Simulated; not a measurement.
The reference is InHO2 (space group Pnnm, No. 58; a = 4.521 Å, b = 5.282 Å, c = 3.287 Å; a cell from a computed database, its experimental status unchecked). Axes: x, y, z lie along a, b, c of the conventional cell.

Modification: biaxial strain −2.91 %, plane normal [001], relaxed out of plane (Cartesian); in-plane vectors clamped, the third vector and the atoms free.

Levels (PAW): PBEsol (420 eV, no SOC); HSE06 (420 eV, scalar-relativistic without spin-orbit coupling).

The geometry is relaxed with PBEsol.

| Item | Result |
|---|---|
| PBEsol band gap | 2.13 eV |

### Question
What does HSE06 give at this geometry for the band gap?

### Answer
The band gap grows by 1.68 eV, from 2.13 eV to 3.81 eV.

Single points use the geometry relaxed with PBEsol. The hybrid gap comes from the SCF mesh plus the semilocal run's edge points and a few special points and is an upper bound. No phonon test of stability was made.
